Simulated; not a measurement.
Short convergence ladders for a (001) slab of Y2C(NO)2 (cut from a parent of space group no. 164; 7 atoms in the cell)

```yaml
crystal:
  lattice:
    - [3.71748, 0.00000, 0.00000]
    - [-1.85874, 3.21944, 0.00000]
    - [0.00000, 0.00000, 20.51291]
  atoms:
    - { symbol: Y, position: [0.33333, 0.66667, 0.37094] }
    - { symbol: Y, position: [0.66667, 0.33333, 0.62906] }
    - { symbol: C, position: [0.00000, 0.00000, 0.50000] }
    - { symbol: N, position: [0.00000, 0.00000, 0.56009] }
    - { symbol: N, position: [0.00000, 0.00000, 0.43991] }
    - { symbol: O, position: [0.33333, 0.66667, 0.65875] }
    - { symbol: O, position: [0.66667, 0.33333, 0.34125] }
```

Base method: PBEsol, default PAW files made with PBE (plane waves).

Base settings: basis.ecutwfc = 420 eV; kpoints.mp_grid.grid = 7 7 1; hamiltonian.xc = pbesol; hamiltonian.pseudopotentials = {kind: paw} (the program's default PAW files); scf.occupations.method = fermi_dirac; scf.occupations.width = 0.01 eV.

The count of work is k-points × plane waves × bands × iterations; it is no time. 

**The vacuum**

The mesh stays at the base's, so the ladder's end is converged at best in this setting alone.

Only quantities that move along the ladder and can be compared are tabulated.

```csv
vacuum between outermost atoms (Å),free energy less the last step's (meV/atom),largest difference of a force vector from the last step's (eV/Å),gap on the mesh (eV),count of work / last
3.0,-27.75,0.261,3.393,0.30
4.0,-3.17,0.028,3.336,0.33
5.0,-0.16,0.007,3.364,0.36
6.0,0.07,0.002,3.392,0.39
7.0,0.00,0.001,3.413,0.42
8.0,0.02,0.001,3.426,0.45
10.0,-0.05,0.000,3.435,0.52
12.0,-0.03,0.000,3.437,0.51
14.0,-0.02,0.000,3.438,0.56
17.0,-0.03,0.000,3.438,0.65
20.0,0.00,0.000,3.438,0.72
25.0,-0.01,0.002,3.438,0.99
30.0,0.00,0.000,3.438,1.0
```

Smallest vacuum between outermost atoms (Å) that holds the forces within 0.02 eV/Å of the last step, with all finer ones: 5.0, at 0.36 of the last step's count of work; the step before is off by 0.028 eV/Å.

Smallest vacuum between outermost atoms (Å) that holds the gap on the mesh within 0.02 eV of the last step, with all finer ones: 8.0; the step before is off by 0.025 eV.

Smallest vacuum between outermost atoms (Å) that holds the free energy within 5 meV/atom of the last step, with all finer ones: 4.0, at 0.33 of the last step's count of work; the step before is off by 28 meV/atom.

**The plane-wave cutoff**

The mesh stays at the base's, so the ladder's end is converged at best in this setting alone.

Only quantities that move along the ladder and can be compared are tabulated.

| basis.ecutwfc | free energy less the last step's (meV/atom) | largest difference of a force vector from the last step's (eV/Å) | gap on the mesh (eV) | count of work / last |
|---|---|---|---|---|
| 210 eV | 2519.02 | 0.408 | 3.390 | 0.16 |
| 250 eV | 942.13 | 0.405 | 3.402 | 0.21 |
| 295 eV | 275.96 | 0.250 | 3.415 | 0.24 |
| 355 eV | 43.84 | 0.049 | 3.434 | 0.27 |
| 420 eV | 4.20 | 0.008 | 3.438 | 0.35 |
| 505 eV | 0.61 | 0.003 | 3.438 | 0.46 |
| 630 eV | 0.24 | 0.001 | 3.438 | 0.66 |
| 840 eV | 0.00 | 0.000 | 3.438 | 1.0 |

Coarsest basis.ecutwfc that holds the forces within 0.02 eV/Å of the last step, with all finer ones: 420 eV, at 0.35 of the last step's count of work; the step before is off by 0.049 eV/Å.

Coarsest basis.ecutwfc that holds the free energy within 2 meV/atom of the last step, with all finer ones: 505 eV; the step before is off by 4.2 meV/atom.

Coarsest basis.ecutwfc that holds the gap on the mesh within 0.02 eV of the last step, with all finer ones: 355 eV, at 0.27 of the last step's count of work; the step before is off by 0.023 eV.

On the base run: the starting cell comes from a database of computed structures (which also holds hypothetical and non-ambient phases and stackings), without a prior relaxation at this level. The slab is cut from that crystal, and its faces are unrelaxed. Its lattice was rescaled by up to half a per cent. Spin polarisation is off, though cut faces can carry moments; a gap of a slab can lie between surface states.

Keys are those of the program.
